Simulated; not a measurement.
```xyz
2
Lattice="3.0280 0.0000 0.0000 -1.5140 2.5459 0.0000 0.0000 0.0000 4.6540" Properties=species:S:1:pos:R:3 pbc="T T T"
Ti     1.5140     0.8781     3.4905
Ti     0.0000     1.6678     1.1635
```

No spin polarisation.

Computed with PBE, without spin-orbit coupling. Settings: 23×23×13 k-points, 0.1 eV Fermi–Dirac smearing.

Task: Predict the band gap, stress and space group.

Result: The band gap is zero and the stress (xx, yy, zz, yz, xz, xy; compression positive) comes out as (-4.3, -2.7, -2.3, 0.0, 0.0, 0.0) GPa. The space group is Cmcm (No. 63).

The cells carry an imposed strain or load. Whether these cells are dynamically stable was not tested. All final runs are without spin polarisation. The cell was made from Ti in the hcp (Mg type) structure (space group P6_3/mmc, No. 194) by this change: uniaxial strain ε_xx = +3.00 %.
